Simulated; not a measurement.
Subject: the formation energy of SiC4 (Pn-3m) from the elements. Reaction: Si (diamond) + 4 C (graphite) → SiC4 (Pn-3m). The sign is products less reactants. The value is per atom of the solid.

SiC4 (Pn-3m), 10 atoms in the cell; this is a structure built by hand that this text hasn't matched to a measured one, k-point mesh 6×6×6 on the run's own vectors.
```yaml
crystal:
  lattice:
    - [5.60951, 0.00000, 0.00000]
    - [0.00000, 5.60951, 0.00000]
    - [0.00000, 0.00000, 5.60951]
  atoms:
    - { symbol: Si, position: [0.00000, 0.00000, 0.00000] }
    - { symbol: Si, position: [0.50000, 0.50000, 0.50000] }
    - { symbol: C, position: [0.18711, 0.18711, 0.18711] }
    - { symbol: C, position: [0.31289, 0.31289, 0.31289] }
    - { symbol: C, position: [0.18711, 0.81289, 0.81289] }
    - { symbol: C, position: [0.31289, 0.68711, 0.68711] }
    - { symbol: C, position: [0.81289, 0.18711, 0.81289] }
    - { symbol: C, position: [0.68711, 0.31289, 0.68711] }
    - { symbol: C, position: [0.81289, 0.81289, 0.18711] }
    - { symbol: C, position: [0.68711, 0.68711, 0.31289] }
```

Si (diamond, Fd-3m), 2 atoms in the cell, k-point mesh 10×10×10 on the run's own vectors. Conventional cell: a = 5.421 Å, b = 5.421 Å, c = 5.421 Å, α = 90.00°, β = 90.00°, γ = 90.00°.

C (graphite, P6₃/mmc), 4 atoms in the cell, k-point mesh 18×18×6 on the run's own vectors. Conventional cell: a = 2.465 Å, b = 2.465 Å, c = 6.741 Å, α = 90.00°, β = 90.00°, γ = 120.00°.

All numbers come from an electronic-structure code, plane waves with PAW, its PAW set soft_1, cutoff 420 eV, 500 eV for r2SCAN. The structures are at rest with PBE+D3(BJ); other levels are single points on them. HSE06 runs on coarser k-point meshes, mended by the PBE difference between the two meshes. Some cells are metallic or hold partly filled levels, where a hybrid on a coarse mesh is less sure. Neutral cells; Fermi-Dirac smearing of at most 0.05 eV in the solids, energies taken to zero width. The lattices are those relaxed with PBE+D3(BJ), so at other levels the solids can be strained, which adds to the spread. A dispersion term (D3(BJ), or D4 for r2SCAN) was computed beside these levels and is taken off wherever the name lacks it. Space groups of crystals are read within 0.01 Å. Nuclei at rest; no vibrational terms. Cells are local rest points, mostly with their start's symmetry.

What value does r2SCAN+D4 give?

0.84 eV/atom, for Si (diamond) + 4 C (graphite) → SiC4 (Pn-3m).

What do the other levels give, and how wide is the spread?


| Level | value (eV/atom) | less r2SCAN+D4 |
|---|---|---|
| PBE+D3(BJ) | 0.88 | 0.04 |
| r2SCAN | 0.81 | -0.03 |
| HSE06 | 0.86 | 0.02 |

The levels shown span 0.07 eV/atom, from r2SCAN (0.81) to PBE+D3(BJ) (0.88).
